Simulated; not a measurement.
For cubic perovskite BaHfO3, PBEsol+SOC (PAW) gives:

| Item | Value |
|---|---|
| equilibrium lattice constant a | 4.156 Å |
| bulk modulus | 170 GPa |

Q: What does Hartree–Fock (PAW) give for the same quantities?

A: 
- lattice constant a: 4.218 Å (increases by 1.5 %)
- bulk modulus: 174 GPa (increases by 2.4 %)

For comparison: lattice constant a 4.171 Å (measured, room temperature, not corrected to a static lattice, sources range from 4.171 to 4.180; as tabulated in Zhao et al. (2008), arXiv:0809.3506).

Changes are worked out from the printed values.

Unless a cell is named, each level is at its own relaxed cell (PBEsol+SOC 14.36, Hartree–Fock 15.01 Å³/atom).

Levels without +SOC leave out spin–orbit coupling, which shifts energies and cells of such heavy elements.

Caveats: the relaxation could not lower the start's symmetry, so the cell can be a saddle point above a distorted one (PBEsol+SOC, Hartree–Fock). The program's density-functional and Hartree–Fock values are scalar-relativistic unless marked +SOC, with PAW data made under PBE.
